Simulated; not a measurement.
Li2O2 (P6₃/mmc, No. 194, 8 atoms in the cell; start mp-558312) was calculated with PBEsol (PAW).

Numerical settings: plane-wave cutoff 500 eV, 18×18×6 k mesh (along the axes of the cell as run), gaussian smearing 0.02 eV, scalar-relativistic PAW data made under PBE.

Cell (relaxed at this level):

LiO is modelled in the hexagonal space group P6₃/mmc (No. 194), Pearson symbol hP8. Lattice parameters: a = b = 3.2780 Å, c = 7.7754 Å, α = β = 90.00°, γ = 120.00°. Li on 4f has 4 O at 1.935–1.992 Å (tetrahedral). O on 4f is surrounded by 1 O at 1.492 Å and 4 Li at 1.935–1.992 Å. (Neighbours: up to the widest gap in distance over summed covalent radii, below 1.35, at either atom; cation-cation and far metal-metal contacts left out.)

Task: Give the computed band gap.

Result: 
* **band gap**: 1.82 eV (on the SCF k mesh)

Note: the relaxation could not lower the start's symmetry, so the cell can be a saddle point above a distorted one.

Static lattice: no zero-point or thermal effects.

A start named mp-… is a Materials Project structure, which need not be a measured phase.
